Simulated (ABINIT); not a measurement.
A self-consistent single point of KF (I4mm, 2 atoms in the cell) with ABINIT.

Level of theory: PBE, norm-conserving pseudopotentials (PseudoDojo nc-sr-05 PBE standard) (plane waves; ABINIT 10.0.3).

```yaml
crystal:
  lattice:
    - [0.00000, 2.68838, 2.68838]
    - [2.68838, 0.00000, 2.68838]
    - [2.68838, 2.68838, 0.00000]
  atoms:
    - { symbol: K, position: [0.00930, 0.00930, 0.99070] }
    - { symbol: F, position: [0.50000, 0.50000, 0.50000] }
```

Reference input (self-consistent single point, DFT, PBE, plane waves, norm-conserving pseudopotentials (PseudoDojo nc-sr-05 PBE standard)): pseudos = [K.upf, F.upf]; ecut = 1143 eV; ixc = 11; occopt = 3; tsmear = 0.00183747 Ha; ngkpt = 4 4 4; nshiftk = 1; shiftk = 0 0 0; potentials = PseudoDojo nc-sr-05 PBE standard; nband = 13; kptopt = 1; nstep = 50. This run's input differs from it in these lines:

```diff
@@ -21,5 +21,6 @@
 kptopt 1
-ngkpt 4 4 4
+ngkpt 10 10 10
 nshiftk 1
-shiftk 0 0 0
+shiftk 0.5 0.5 0.5
+chksymbreak 0
 nstep 50
```

The program printed (abridged):

```
--- !BeginCycle
solver: {iscf: 7, nstep: 50, nline: 4, wfoptalg: 0, }
tolerances: {tolvrs: 1.00E-10, }
...

     iter   Etot(hartree)      deltaE(h)  residm     vres2
 ETOT  1  -54.715532699992    -5.472E+01 1.088E-01 6.767E+02
 ETOT  2  -54.692365215140     2.317E-02 2.825E-02 6.491E+02
 ETOT  3  -54.818291097413    -1.259E-01 1.490E-02 4.470E+01
 ETOT  4  -54.824550743240    -6.260E-03 9.421E-03 6.496E-01
 ETOT  5  -54.824595594522    -4.485E-05 5.508E-03 7.385E-02
   [... 3 lines left out ...]
 ETOT  9  -54.824605388487    -4.936E-10 1.497E-03 8.191E-08
 ETOT 10  -54.824605388493    -6.089E-12 5.970E-04 1.289E-09
 ETOT 11  -54.824605388492     7.390E-13 1.129E-03 1.534E-10
 ETOT 12  -54.824605388492     9.237E-14 5.152E-04 1.100E-12
 At SCF step   12       vres2   =  1.10E-12 < tolvrs=  1.00E-10 =>converged.

 Cartesian components of stress tensor (hartree/bohr^3)
  sigma(1 1)= -2.23556265E-05  sigma(3 2)=  0.00000000E+00
  sigma(2 2)= -2.23556265E-05  sigma(3 1)=  0.00000000E+00
  sigma(3 3)= -2.63640897E-05  sigma(2 1)=  0.00000000E+00

 ----iterations are completed or convergence reached----

 reduced coordinates (array xred) for    2 atoms
       0.009299000004      0.009299000004      0.990700999980
       0.499999999992      0.499999999992      0.499999999992
 cartesian forces (eV/Angstrom) at end:
    1      0.00000000000000    -0.00000000000000    -0.07253973648585
    2     -0.00000000000000     0.00000000000000     0.07253973648585
 frms,max,avg= 4.1880836E-02 7.2539736E-02   0.000E+00  0.000E+00  4.219E-07 e/A
   [... lines left out ...]
 Fermi (or HOMO) energy (hartree) =   0.18676   Average Vxc (hartree)=  -0.30891
   [... lines left out ...]
total_energy        : -5.48246053884920E+01
total_energy_eV     : -1.49185338219928E+03
band_energy         : -5.44851648153456E+00
...

-Cartesian components of stress tensor (GPa)         [Pressure=  6.9704E-01 GPa]
- sigma(1 1)= -6.57725128E-01  sigma(3 2)=  0.00000000E+00
- sigma(2 2)= -6.57725128E-01  sigma(3 1)=  0.00000000E+00
- sigma(3 3)= -7.75658167E-01  sigma(2 1)=  0.00000000E+00

 Calculation completed.
```

The run converged in 12 iterations. Against the reference run the free energy hardly moves (within 1 meV/atom), the pressure stays at 0.70 GPa, the largest force stays at 0.073 eV/Å and the gap on the mesh goes from 6.102 to 6.181 eV.

The starting cell has typed, rounded lattice constants, without a prior relaxation at this level. Its lattice was rescaled by up to half a per cent. One atom was moved a little off its site on purpose. Another mesh or the band path of this cell gives a smaller gap, so this value is not converged in the mesh.

Cost on one core of a shared machine: roughly 9 min.
